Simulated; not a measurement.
```yaml
crystal:
  lattice:
    - [-0.00068, -5.38110, -3.40519]
    - [-0.00068, 5.38110, -3.40519]
    - [6.20780, 0.00000, -3.40395]
  atoms:
    - { symbol: Ti, position: [0.62395, 0.12395, 0.25209] }
    - { symbol: Zr, position: [0.49873, 0.49873, 0.00253] }
    - { symbol: Zr, position: [0.99873, 0.99873, 0.00253] }
    - { symbol: Zr, position: [0.87627, 0.37627, 0.74747] }
    - { symbol: Ti, position: [0.75105, 0.75105, 0.49791] }
    - { symbol: Ti, position: [0.25105, 0.25105, 0.49791] }
    - { symbol: Ti, position: [0.12395, 0.62395, 0.25209] }
    - { symbol: Zr, position: [0.37627, 0.87627, 0.74747] }
    - { symbol: B, position: [0.20691, 0.03859, 0.25455] }
    - { symbol: B, position: [0.07944, 0.41506, 0.00554] }
    - { symbol: B, position: [0.57944, 0.91506, 0.00554] }
    - { symbol: B, position: [0.45994, 0.29556, 0.74446] }
    - { symbol: B, position: [0.33641, 0.66809, 0.49545] }
    - { symbol: B, position: [0.83641, 0.16809, 0.49545] }
    - { symbol: B, position: [0.70691, 0.53859, 0.25455] }
    - { symbol: B, position: [0.95994, 0.79556, 0.74446] }
    - { symbol: B, position: [0.16809, 0.83641, 0.49545] }
    - { symbol: B, position: [0.03859, 0.20691, 0.25455] }
    - { symbol: B, position: [0.53859, 0.70691, 0.25455] }
    - { symbol: B, position: [0.41506, 0.07944, 0.00554] }
    - { symbol: B, position: [0.29556, 0.45994, 0.74446] }
    - { symbol: B, position: [0.79556, 0.95994, 0.74446] }
    - { symbol: B, position: [0.66809, 0.33641, 0.49545] }
    - { symbol: B, position: [0.91506, 0.57944, 0.00554] }
```

The mixing enthalpy is taken against the end members in the AlB2 type (the stable form of both TiB2 and ZrB2), relaxed in the same cell and mesh.

All values below come from PBE (plane waves to 420 eV, PAW). No spin–orbit coupling; the runs are not spin-polarised. Its k-point mesh 6×6×5, Fermi–Dirac width 0.05 eV.

Question: Give the composition and order of this alloy cell, and its volume, bond lengths and mixing enthalpy.

Answer: A 24-atom cell of (Ti,Zr)B2 started in the AlB2 type structure, site fractions Ti 0.500, Zr 0.500, short-range order 0.00 over the eight nearest mixed sites taken as one shell (0 is random, a negative value favours unlike neighbours; here the zero is a cancellation, as like atoms stack in columns along the hexagonal c axis while unlike neighbours prevail within each metal layer), space group Pmma at the end, an ordered arrangement that its symmetry holds.
* **volume per atom**: 9.48 Å³
* **B–Ti bonds**: 2.457 Å on average, from 2.449 to 2.467 (48)
* **B–Zr bonds**: 2.488 Å on average, from 2.482 to 2.500 (48)
* **mixing enthalpy per site of the mixed sublattice**: 113 meV
* **departure of the mean lattice parameter from Vegard's line**: +0.3 %
